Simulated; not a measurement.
## A computed series for CdS: response to strain

Consider CdS in the wurtzite structure (space group P6_3mc, No. 186; a = 4.123 Å, c = 6.711 Å). Axes: x lies along a and z along c of the hexagonal cell.

Strains are applied to the cell and any free atomic positions relax; under biaxial strain the out-of-plane vector relaxes too; under stress the whole cell relaxes.

Levels (PAW): PBEsol (420 eV, no spin-orbit coupling); r2SCAN (500 eV, no spin-orbit coupling); HSE06 (420 eV, spin-orbit coupling left out).

Band gaps by level, all at the geometries relaxed with PBEsol:

| case | PBEsol | r2SCAN | HSE06 |
|---|---|---|---|
| base | 1.09 eV | 1.70 eV | 2.26 eV |
| biaxial strain +0.79 %, plane normal [001], relaxed out of plane | 1.10 eV | 1.70 eV | 2.26 eV |
| uniaxial strain ε_xx = −1.54 % | 1.08 eV | 1.69 eV | 2.26 eV |
| uniaxial strain ε_yy = −1.19 % | 1.09 eV | 1.69 eV | 2.26 eV |
| tensor shear ε_xy = −1.10 % | 1.05 eV | [?] | 2.22 eV |
| uniaxial stress, 1 GPa tension along z | 1.04 eV | [?] | 2.20 eV |

Complete the table.


- tensor shear ε_xy = −1.10 %, r2SCAN: 1.66 eV
- uniaxial stress, 1 GPa tension along z, r2SCAN: 1.64 eV

Single points use the geometry relaxed with PBEsol. Stability under load was not tested beyond the relaxation.
